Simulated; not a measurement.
Band-edge transport in semiconductors and insulators: ZnTe (F-43m) under several functionals (unnamed code with spin-orbit coupling). The PBE cell:

```
CELL_PARAMETERS angstrom
      0.00000     3.08960     3.08960
      3.08960     0.00000     3.08960
      3.08960     3.08960     0.00000
ATOMIC_POSITIONS crystal
  Zn 0.50000 0.50000 0.50000
  Te 0.25000 0.25000 0.25000
```

```tsv
Functional	cell relaxed with	volume (Å³/atom)	band gap	electron conductivity mass	hole conductivity mass	Seebeck coefficient, n-type 1e19 cm⁻³
PBE	PBE	29.49	0.80 eV	0.080 mₑ	0.51 mₑ	-54 μV/K
r2SCAN	r2SCAN	28.58	[?]	[?]	[?]	[?]
```

Given the cheaper levels, estimate the r2SCAN row.


- r2SCAN, band gap: 1.52 eV
- r2SCAN, electron conductivity mass: 0.117 mₑ
- r2SCAN, hole conductivity mass: 0.48 mₑ
- r2SCAN, Seebeck coefficient, n-type 1e19 cm⁻³: -73 μV/K

For the band gap, PBE gives 0.80 eV and r2SCAN 1.52 eV: PBE lies 47 % below.

Masses are for dilute carriers at 300 K, harmonic means over directions unless an axis is named. Seebeck coefficients are for the stated density at 300 K, with one relaxation time for all states and whether or not that doping can be reached.
